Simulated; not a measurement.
Structure of liquid or glassy (it is in mid-quench) tantalum oxide (Ta₁₆O₃₉) (periodic cell): The frame is taken from the quench, at a set temperature of 1170 K (mean kinetic temperature of the ramp that ends there 1275 K), run with the CHGNet potential and a short-range wall. O atoms were pushed apart under 1.9 Å during the dynamics, to hinder bonds among them. The volume is set by the preparation, not predicted. It is a model cell: composition and starting density were chosen by hand, and all elements were melted together. Formal charges leave 2 electrons over. Levels lie close to the Fermi energy in this frame, and no moments were tried. The stretch lasted under a few ps.

```xyz
55
Lattice="9.0792 0.0000 0.0000 0.0000 9.0792 0.0000 0.0000 0.0000 9.0792" Properties=species:S:1:pos:R:3 pbc="T T T"
Ta     3.9529     5.6848     8.9516
Ta     0.9906     5.0809     7.2419
Ta     3.3838     1.0245     8.4907
Ta     3.1320     7.2523     6.2075
Ta     3.2958     2.1051     2.6246
Ta     6.7691     2.7098     1.0834
Ta     7.2919     2.9323     6.4370
Ta     8.1802     6.1194     1.5692
Ta     6.2501     5.7975     4.8419
Ta     7.9007     8.9391     5.5328
Ta     2.5552     5.8702     2.9952
Ta     8.9360     0.8709     2.4360
Ta     5.0064     0.5656     4.8481
Ta     6.5428     8.4995     8.5056
Ta     4.0996     3.7897     5.8449
Ta     0.8523     8.1437     8.6329
O      1.3874     0.7789     8.0448
O      1.1382     7.0010     6.4542
O      8.4598     4.4983     6.5647
O      4.1032     0.3801     3.1506
O      2.0761     4.1285     6.1075
O      7.9225     2.3786     2.7136
O      2.1579     5.0495     8.8883
O      3.5549     0.1890     6.3695
O      6.0870     4.6107     6.3615
O      4.6615     4.8462     4.4181
O      5.5453     7.0316     7.9235
O      3.9176     6.2117     1.7955
O      4.9097     0.2198     9.0359
O      5.7430     2.4746     5.3806
O      1.4687     1.6360     2.6797
O      7.0860     2.5974     8.1972
O      5.2548     4.4184     8.8076
O      5.0647     7.3435     5.0460
O      2.8112     3.9984     3.0277
O      7.0173     5.8025     3.1277
O      7.6858     4.3904     0.9733
O      0.4479     8.3473     1.4054
O      7.0537     7.4763     0.9898
O      0.8814     5.8499     2.2653
O      5.1481     2.6263     2.0703
O      8.6855     1.6052     6.0668
O      2.9743     7.6785     8.7025
O      3.6002     2.2773     4.6441
O      8.3195     8.6225     7.5038
O      7.5441     6.8728     5.7233
O      2.3425     7.2113     4.5355
O      4.0574     2.4124     7.4908
O      7.4249     0.6848     0.9232
O      2.9555     2.2194     0.7522
O      8.9494     8.7114     3.8160
O      6.2503     0.1598     6.5908
O      0.1301     6.4634     8.9234
O      6.6896     0.3758     4.0128
O      3.6858     5.4946     6.9737
```

Method: PBE, scalar-relativistic without spin-orbit coupling (plane waves to 420 eV, PAW). Sampling: the zone centre alone; Fermi-Dirac width 0.1 eV; no spin polarisation. One k-point is coarse where levels lie close to the Fermi energy, as here: forces can move by some tenths of an eV/Å on a denser mesh.

Task: What static pressure (without the ions' kinetic part) does the frame have on this sampling and cutoff?

Result: 4.68 GPa

Task: Which atoms bear the largest forces, and how large is the r.m.s. force component?

Result: Ta3 (5.02 eV/Å along [-0.48, 0.18, -0.86]), Ta9 (4.63 eV/Å along [0.34, 0.92, 0.20]), O53 (4.04 eV/Å along [-0.36, -0.89, -0.28]), O47 (3.71 eV/Å along [0.29, -0.41, -0.86]), Ta12 (3.70 eV/Å along [-0.47, -0.88, -0.05]), O18 (3.48 eV/Å along [0.11, -0.45, 0.89]), Ta15 (3.35 eV/Å along [-0.10, -0.81, 0.58]), Ta2 (3.19 eV/Å along [0.38, 0.89, 0.24]). The r.m.s. component is 1.34 eV/Å.
